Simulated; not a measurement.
Levels about the gap of amorphous Ge$_{36}$S$_{72}$ (108 atoms in a cell of 2850 Å³, 2.87 g/cm³; zone centre alone, so wide bands show as single levels with stretches between that a denser mesh fills), at the geometry that PBE relaxed, where it gives 1.3 GPa on a denser mesh. The participation number counts the atoms over which a state spreads; weights are charges in smoothed Voronoi cells. The levels come from a single point, so bond lengths are those of that geometry. Method of the levels: PBE, scalar-relativistic without spin-orbit coupling. Sampling: the zone centre alone; Fermi-Dirac width 0.05 eV; no spin polarisation. At PBE the levels at both edges of the gap are localised (band-tail or defect states), and the lowest empty one spreads over fewer atoms than the highest filled one.

The cell was made by melting and quenching with the CHGNet potential and then relaxed with DFT. The hot cell was widened where its pressure passed 15 GPa and was brought back towards the set density. It is the lowest in DFT energy of 8 quenches. It is a model cell: composition and starting density were chosen by hand, and all elements were melted together. No dispersion term was used. Its density started from a set value of 2.87 and ended at 2.87 g/cm³. The quench (nominally 170 K/ps over its main leg) was far faster than any real one, so the model tends to hold more defects than a real film. One small periodic cell is one sample of the glass; other quenches scatter about these values. The volume was held where the preparation left it and the shape relaxed, at a PBE pressure of 1.3 GPa. Stress components on the final sampling reach 1.3 GPa.

```json
[
 {"E - E(highest filled), eV": "-0.40", "filling": "filled", "participation number": "21.0", "largest on": "S, 2 neighbours", "weight S": "0.79", "weight Ge": "0.21"},
 {"E - E(highest filled), eV": "-0.34", "filling": "filled", "participation number": "23.1", "largest on": "S, 2 neighbours", "weight S": "0.76", "weight Ge": "0.24"},
 {"E - E(highest filled), eV": "-0.30", "filling": "filled", "participation number": "21.8", "largest on": "S, 2 neighbours", "weight S": "0.85", "weight Ge": "0.15"},
 {"E - E(highest filled), eV": "-0.27", "filling": "filled", "participation number": "31.0", "largest on": "Ge, 3 neighbours", "weight S": "0.74", "weight Ge": "0.26"},
 {"E - E(highest filled), eV": "-0.11", "filling": "filled", "participation number": "8.5", "largest on": "S, 2 neighbours", "weight S": "0.82", "weight Ge": "0.18"},
 {"E - E(highest filled), eV": "-0.03", "filling": "filled", "participation number": "26.3", "largest on": "Ge, 3 neighbours", "weight S": "0.66", "weight Ge": "0.34"},
 {"E - E(highest filled), eV": "0.00", "filling": "filled", "participation number": "16.1", "largest on": "S, 2 neighbours", "weight S": "0.78", "weight Ge": "0.22"},
 {"E - E(highest filled), eV": "1.08", "filling": "empty", "participation number": "12.5", "largest on": "Ge, 4 neighbours", "weight S": "0.64", "weight Ge": "0.36"},
 {"E - E(highest filled), eV": "1.34", "filling": "empty", "participation number": "13.7", "largest on": "Ge, 4 neighbours", "weight S": "0.67", "weight Ge": "0.33"},
 {"E - E(highest filled), eV": "1.46", "filling": "empty", "participation number": "29.8", "largest on": "S, 2 neighbours", "weight S": "0.69", "weight Ge": "0.31"},
 {"E - E(highest filled), eV": "1.47", "filling": "empty", "participation number": "44.4", "largest on": "Ge, 4 neighbours", "weight S": "0.70", "weight Ge": "0.30"},
 {"E - E(highest filled), eV": "1.58", "filling": "empty", "participation number": "23.9", "largest on": "S, 3 neighbours", "weight S": "0.72", "weight Ge": "0.28"},
 {"E - E(highest filled), eV": "1.60", "filling": "empty", "participation number": "51.5", "largest on": "S, 3 neighbours", "weight S": "0.68", "weight Ge": "0.32"},
 {"E - E(highest filled), eV": "1.68", "filling": "empty", "participation number": "53.7", "largest on": "Ge, 4 neighbours", "weight S": "0.66", "weight Ge": "0.34"}
]
```

Most localised among these is the filled level at -0.11 eV, on a S atom, which has 2 neighbours (S 2.09 Å, Ge 2.30 Å).
